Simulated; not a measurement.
```xyz
40
Lattice="3.6700 0.0000 0.0000 -1.8350 3.1783 0.0000 0.0000 0.0000 62.6656" Properties=species:S:1:pos:R:3 pbc="T T T"
Cd     0.0000     2.1188     0.2355
O      0.0000     2.1188     2.4164
Cd     1.8350     1.0594     3.1586
O      1.8350     1.0594     5.3601
Cd     0.0000     2.1188     6.0747
O      0.0000     2.1188     8.2886
Cd     1.8350     1.0594     8.9836
O      1.8350     1.0594    11.2061
Cd     0.0000     2.1188    11.8880
O      0.0000     2.1188    14.1163
Cd     1.8350     1.0594    14.7892
O      1.8350     1.0594    17.0218
Cd     0.0000     2.1188    17.6896
O      0.0000     2.1188    19.9332
Zn     1.8350     1.0594    20.3965
S      1.8350     1.0594    22.7620
Zn     0.0000     2.1188    23.6448
S      0.0000     2.1188    25.9949
Zn     1.8350     1.0594    26.8935
S      1.8350     1.0594    29.2344
Zn     0.0000     2.1188    30.1360
S      0.0000     2.1188    32.4741
Zn     1.8350     1.0594    33.3766
S      1.8350     1.0594    35.7138
Zn     0.0000     2.1188    36.6164
S      0.0000     2.1188    38.9533
Zn     1.8350     1.0594    39.8559
S      1.8350     1.0594    42.1927
Zn     0.0000     2.1188    43.0953
S      0.0000     2.1188    45.4321
Zn     1.8350     1.0594    46.3346
S      1.8350     1.0594    48.6713
Zn     0.0000     2.1188    49.5738
S      0.0000     2.1188    51.9105
Zn     1.8350     1.0594    52.8131
S      1.8350     1.0594    55.1496
Zn     0.0000     2.1188    56.0534
S      0.0000     2.1188    58.3892
Zn     1.8350     1.0594    59.2933
S      1.8350     1.0594    61.6124
```

Method: PBE (plane waves to 420 eV, PAW). Spin–orbit coupling is left out; PBE gaps are too small against experiment. Its k-point mesh 12×12×1, Fermi–Dirac width 0.01 eV.

### Question
This cell holds two materials in layers. Name them, and give its gap.

### Answer
A (0001) superlattice of 7 layers of CdO and 13 of ZnS (both in the wurtzite type), in-plane lattice that of CdO; the cell holds Cd7O7Zn13S13 (CdO and ZnS held in this type, which need not be the stable form).
- strain of bulk ZnS held on this lattice, in plane and along the normal: -4.55 %, then +2.76 %
- PBE gap of the superlattice over the mesh and listed points off it: closed, with bands of CdO and ZnS overlapping, a closing that PBE's small gaps can cause
- slope of the mean potential energy in CdO: +3.4 MV/cm × e (a straight-line figure for a curved potential, which is steepest at the layer's first planes)
- slope of the mean potential energy in ZnS: -0.6 MV/cm × e
